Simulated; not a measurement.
Consider PbTiO₃ (space group P4mm, No. 99; a = 3.8604 Å, c = 4.2601 Å).

The values are results of plane-wave PAW DFT at the PBEsol level (unnamed code 420 eV), without spin-orbit coupling, not measurements.

For the base:

| Item | Result |
|---|---|
| c/a ratio | 1.104 |
| Gap character | indirect, X → Z |

One thing is altered: every Pb is replaced by C, then cell and atoms are relaxed.

Tabulated Pauling electronegativity and covalent radius: Pb 2.33, 1.46 Å; C 2.55, 0.76 Å.

**Question.** Estimate the effect on the c/a ratio.

**Answer.** The c/a ratio goes up by 0.2008, from 1.104 to 1.304.

**Question.** What happens to the gap character?

**Answer.** The gap character changes from indirect, X → Z to indirect, X → Γ–Z (50 % along).

With Pb present, leaving out spin-orbit coupling can change the band edges. Whether these cells are dynamically stable was not tested. As relaxed here, TiCO3 is a hypothetical phase, not in the database extracts checked. The final runs are not spin-polarised.
